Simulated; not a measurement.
Start of a relaxation of (ZnO)4/(CdO)2 wurtzite (10-10) superlattice on CdO (CdO held in this type, which need not be the stable form):

```xyz
24
Lattice="3.6699 0.0000 0.0000 0.0000 5.7966 0.0000 0.0000 0.0000 16.8612" Properties=species:S:1:pos:R:3 pbc="T T T"
Zn     0.0000     0.0000     0.0000
O      0.0000     2.1795     0.0000
Zn     1.8350     2.8983     0.8754
O      1.8350     5.0778     0.8754
Zn     1.8350     0.0000     2.6262
O      1.8350     2.1795     2.6262
Zn     0.0000     2.8983     3.5016
O      0.0000     5.0778     3.5016
Zn     0.0000     0.0000     5.2523
O      0.0000     2.1795     5.2523
Zn     1.8350     2.8983     6.1277
O      1.8350     5.0778     6.1277
Zn     1.8350     0.0000     7.8785
O      1.8350     2.1795     7.8785
Zn     0.0000     2.8983     8.7539
O      0.0000     5.0778     8.7539
Cd     0.0000     0.0000    10.6887
O      0.0000     2.1795    10.6887
Cd     1.8350     2.8983    11.7481
O      1.8350     5.0778    11.7481
Cd     1.8350     0.0000    13.8670
O      1.8350     2.1795    13.8670
Cd     0.0000     2.8983    14.9264
O      0.0000     5.0778    14.9264
```

Calculation: PBE (plane waves to 420 eV, PAW). No spin–orbit coupling. Its k-point mesh 9×5×2, Fermi–Dirac width 0.01 eV.

Held fixed: cell quantities a, b, angles; free forces relaxed under 0.02 eV/Å.

### Question
What does it relax into, and how much energy is released?

### Answer
The energy falls by 0.903 eV, and the end has space group Pmc2_1, which the start had and the run cannot lower.

```xyz
24
Lattice="3.6699 0.0000 0.0000 0.0000 5.7966 0.0000 0.0000 0.0000 16.5262" Properties=species:S:1:pos:R:3 pbc="T T T"
Zn     0.0000     0.0098     0.0635
O      0.0000     2.0957     0.1929
Zn     1.8350     2.8867     0.8780
O      1.8350     4.9895     0.7517
Zn     1.8350    -0.0443     2.6195
O      1.8350     2.0838     2.7247
Zn     0.0000     2.8531     3.4073
O      0.0000     4.9806     3.3097
Zn     0.0000    -0.0452     5.1726
O      0.0000     2.0823     5.2702
Zn     1.8350     2.8539     5.9605
O      1.8350     4.9821     5.8552
Zn     1.8350    -0.0116     7.7019
O      1.8350     2.0912     7.8283
Zn     0.0000     2.9081     8.5164
O      0.0000     4.9940     8.3870
Cd     0.0000     0.0797    10.4602
O      0.0000     2.3225    10.4142
Cd     1.8350     2.9848    11.4658
O      1.8350     5.2249    11.5194
Cd     1.8350     0.0865    13.6404
O      1.8350     2.3266    13.5867
Cd     0.0000     2.9780    14.6459
O      0.0000     5.2208    14.6919
```
